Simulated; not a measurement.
The (11-21) surface of hexagonal (lonsdaleite) Si in its 1x1 cell, outermost plane spacing 0.23 Å in the ideal cut

Computed with r2SCAN, at the PBE geometry (plane waves to 500 eV, PAW).

Slab: 26 atoms, 11.3 Å thick at the start; k 5x4x1, smearing 0.025 eV, dipole-corrected; single point; on the structure that PBE left under its start's symmetry; no spin (no spin-polarised run to compare, though such a face may carry moments), no spin-orbit, no U. The slab shows no gap on its mesh.

The surface energy (mean of both faces) is 116 meV/Å^2. The work function of the top face is 4.55 eV and the cost comes out as about 4 core-minutes (a rough figure).
